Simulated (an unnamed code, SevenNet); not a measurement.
For Li₂ZrN₂ (P-3m1, No. 164; start mp-3216), the machine-learned potential SevenNet-0 (trained on PBE and PBE+U data) gives:

- equilibrium lattice constant a: 3.304 Å
- lattice parameter c: 5.500 Å

**Question.** What does PBEsol (PAW; the unnamed code) give for the same quantities?

**Answer.** 
- lattice constant a: 3.259 Å (falls by 1.4 %)
- lattice parameter c: 5.417 Å (decreases by 1.5 %)

Changes are worked out from the printed values.

Unless a cell is named, each level is at its own relaxed cell (SevenNet-0 10.40, PBEsol 9.96 Å³/atom).

Caveats: the relaxation could not lower the start's symmetry, so the cell can be a saddle point above a distorted one (SevenNet-0, PBEsol). The unnamed code's density-functional and Hartree–Fock values are scalar-relativistic unless marked +SOC, with PAW data made under PBE.

A start named mp-… is a Materials Project structure, which can be a computed phase never made.
